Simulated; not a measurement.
A periodic model of amorphous Zr24O48: The frame is taken from the quench, at a set temperature of 300 K (mean kinetic temperature of the stretch 325 K), run with the CHGNet potential and a short-range wall. O atoms were pushed apart under 1.9 Å during the dynamics, to hinder bonds among them. The volume is set by the preparation, not predicted. It is a model cell: composition and starting density were chosen by hand, and all elements were melted together. The stretch lasted under a few ps.

```yaml
crystal:
  lattice:
    - [9.99170, 0.00000, 0.00000]
    - [0.00000, 9.99170, 0.00000]
    - [0.00000, 0.00000, 9.99170]
  atoms:
    - { symbol: Zr, position: [0.08464, 0.16864, 0.14472] }
    - { symbol: Zr, position: [0.96887, 0.47706, 0.03401] }
    - { symbol: Zr, position: [0.79297, 0.55593, 0.38169] }
    - { symbol: Zr, position: [0.43869, 0.07430, 0.10656] }
    - { symbol: Zr, position: [0.71412, 0.25460, 0.12711] }
    - { symbol: Zr, position: [0.33328, 0.39183, 0.10561] }
    - { symbol: Zr, position: [0.38783, 0.83246, 0.58085] }
    - { symbol: Zr, position: [0.39896, 0.72979, 0.20235] }
    - { symbol: Zr, position: [0.71515, 0.70396, 0.02954] }
    - { symbol: Zr, position: [0.66136, 0.88424, 0.28484] }
    - { symbol: Zr, position: [0.36165, 0.44862, 0.64533] }
    - { symbol: Zr, position: [0.02868, 0.83738, 0.06737] }
    - { symbol: Zr, position: [0.27183, 0.63495, 0.87822] }
    - { symbol: Zr, position: [0.32338, 0.20497, 0.44283] }
    - { symbol: Zr, position: [0.87093, 0.13466, 0.85913] }
    - { symbol: Zr, position: [0.16538, 0.89710, 0.37752] }
    - { symbol: Zr, position: [0.92818, 0.09980, 0.41720] }
    - { symbol: Zr, position: [0.66644, 0.29457, 0.51401] }
    - { symbol: Zr, position: [0.03468, 0.39544, 0.64070] }
    - { symbol: Zr, position: [0.14050, 0.54350, 0.34451] }
    - { symbol: Zr, position: [0.75340, 0.85721, 0.61496] }
    - { symbol: Zr, position: [0.21382, 0.08533, 0.82009] }
    - { symbol: Zr, position: [0.72412, 0.49851, 0.77774] }
    - { symbol: Zr, position: [0.54036, 0.19886, 0.81417] }
    - { symbol: O, position: [0.91119, 0.26410, 0.02231] }
    - { symbol: O, position: [0.20733, 0.37348, 0.50166] }
    - { symbol: O, position: [0.32077, 0.99792, 0.47035] }
    - { symbol: O, position: [0.46836, 0.36939, 0.47757] }
    - { symbol: O, position: [0.84259, 0.97723, 0.74647] }
    - { symbol: O, position: [0.56380, 0.87979, 0.64904] }
    - { symbol: O, position: [0.88522, 0.27353, 0.51769] }
    - { symbol: O, position: [0.33378, 0.52423, 0.26422] }
    - { symbol: O, position: [0.17612, 0.78882, 0.92940] }
    - { symbol: O, position: [0.73939, 0.26453, 0.75533] }
    - { symbol: O, position: [0.53457, 0.84625, 0.08376] }
    - { symbol: O, position: [0.17902, 0.47737, 0.98624] }
    - { symbol: O, position: [0.68903, 0.37584, 0.31993] }
    - { symbol: O, position: [0.81649, 0.85231, 0.13510] }
    - { symbol: O, position: [0.54663, 0.16145, 0.61694] }
    - { symbol: O, position: [0.01590, 0.94158, 0.50823] }
    - { symbol: O, position: [0.51562, 0.41294, 0.78218] }
    - { symbol: O, position: [0.59815, 0.07684, 0.22531] }
    - { symbol: O, position: [0.03144, 0.97502, 0.22508] }
    - { symbol: O, position: [0.68865, 0.12217, 0.96865] }
    - { symbol: O, position: [0.24266, 0.71414, 0.46473] }
    - { symbol: O, position: [0.65651, 0.66360, 0.22251] }
    - { symbol: O, position: [0.70918, 0.48303, 0.57171] }
    - { symbol: O, position: [0.70827, 0.69629, 0.81468] }
    - { symbol: O, position: [0.13644, 0.14528, 0.35615] }
    - { symbol: O, position: [0.86821, 0.15971, 0.22463] }
    - { symbol: O, position: [0.74459, 0.00406, 0.45606] }
    - { symbol: O, position: [0.39863, 0.64413, 0.70326] }
    - { symbol: O, position: [0.18051, 0.52030, 0.72537] }
    - { symbol: O, position: [0.04332, 0.21552, 0.75972] }
    - { symbol: O, position: [0.11892, 0.36728, 0.20607] }
    - { symbol: O, position: [0.98571, 0.53606, 0.48497] }
    - { symbol: O, position: [0.77277, 0.75196, 0.43431] }
    - { symbol: O, position: [0.32346, 0.24354, 0.71786] }
    - { symbol: O, position: [0.36787, 0.23412, 0.25373] }
    - { symbol: O, position: [0.26892, 0.93297, 0.70635] }
    - { symbol: O, position: [0.13658, 0.71857, 0.21478] }
    - { symbol: O, position: [0.05065, 0.02479, 0.95882] }
    - { symbol: O, position: [0.25620, 0.19128, 0.03985] }
    - { symbol: O, position: [0.31188, 0.92224, 0.18615] }
    - { symbol: O, position: [0.50063, 0.81113, 0.37422] }
    - { symbol: O, position: [0.94187, 0.53183, 0.24026] }
    - { symbol: O, position: [0.75133, 0.48656, 0.01470] }
    - { symbol: O, position: [0.51785, 0.28342, 0.04147] }
    - { symbol: O, position: [0.41045, 0.60215, 0.02938] }
    - { symbol: O, position: [0.92439, 0.46659, 0.80129] }
    - { symbol: O, position: [0.40804, 0.05071, 0.89247] }
    - { symbol: O, position: [0.91994, 0.68110, 0.98103] }
```

Calculation: PBE, scalar-relativistic without spin-orbit coupling (plane waves to 420 eV, PAW). Sampling: the zone centre alone; Fermi-Dirac width 0.02 eV; no spin polarisation.

Q: What static pressure (without the ions' kinetic part) does the frame have on this sampling and cutoff?

A: -6.08 GPa

Q: Which atoms bear the largest forces, and how large is the r.m.s. force component?

A: O25 (2.15 eV/Å along [0.50, 0.87, 0.00]), O50 (1.94 eV/Å along [-0.07, -0.03, 1.00]), Zr4 (1.89 eV/Å along [-0.47, -0.71, -0.52]), Zr1 (1.76 eV/Å along [-0.83, -0.02, 0.56]), Zr10 (1.70 eV/Å along [0.97, -0.21, -0.11]), Zr18 (1.66 eV/Å along [-0.63, -0.68, 0.37]), O71 (1.63 eV/Å along [0.63, 0.45, 0.63]), O72 (1.57 eV/Å along [0.69, -0.41, 0.60]). The r.m.s. component is 0.62 eV/Å.
